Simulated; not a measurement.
Data:

```
CELL_PARAMETERS angstrom
      2.36118     1.36323     4.36060
     -2.36118     1.36323     4.36060
      0.00000    -2.72645     4.36060
ATOMIC_POSITIONS crystal
  Fe 0.34811 0.34811 0.34811
  Fe 0.15189 0.15189 0.15189
  Fe 0.65189 0.65189 0.65189
  Fe 0.84811 0.84811 0.84811
  N  0.58872 0.91128 0.25000
  N  0.25000 0.58872 0.91128
  N  0.91128 0.25000 0.58872
  N  0.41128 0.08872 0.75000
  N  0.75000 0.41128 0.08872
  N  0.08872 0.75000 0.41128
```

No spin polarisation.

All numbers come from PBE, scalar-relativistic without spin-orbit coupling. k-mesh 12×12×12 (Γ-centred); smearing 0.05 eV (Fermi–Dirac).

Problem. Predict the band gap and space group.

Solution. 
```json
{
  "band_gap": "zero",
  "space_group": "R-3c (No. 167)"
}
```

Whether these cells are dynamically stable was not tested. Starting moments died away, wholly or in part, for O → N; another magnetic solution may exist. All final runs are without spin polarisation. The cell was made from Fe2O3 by this change: O → N; the result is a hypothetical phase, not in the database extracts checked.
